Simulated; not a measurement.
S on the 1x1 (100) surface of fcc Cu, one in a 2x2 cell, energies for each (26.4 Å²). Energies are against ⅛ S8(g), without zero-point or thermal terms; each row is named by its start.

The numbers are results of PBE (plane waves to 420 eV, PAW), not measurements.

Set-up: 17 atoms, 5.3 Å thick at the start under the adsorbate (thin: gaps and levels are the slab's own); mesh 6x6x1; 0.1 eV smearing; dipole correction on; 8 atoms held, the rest relaxed; each run with such symmetry as its start has; spin-polarised, no spin-orbit, no U, no dispersion correction.

A negative adsorption energy means that the adsorbate is more stable on the surface than in its reference. Heights count from the host atoms within 0.3 Å of the top one.

```csv
starting site,E_ads (eV),height (Å),nearest host atom (Å),bonded to,Δ work function (eV),lateral drift (Å),moment (μB)
top Cu,-0.16,1.89,Cu 2.06,Cu,1.28,0.0,0.0
hollow Cu-Cu-Cu-Cu over Cu at depth 1.8 Å,-1.93,1.34,Cu 2.28,4 Cu,0.57,0.0,0.0
bridge Cu-Cu (span 2.6 Å),-1.00,1.69,Cu 2.15,2 Cu,1.08,0.0,0.0
```
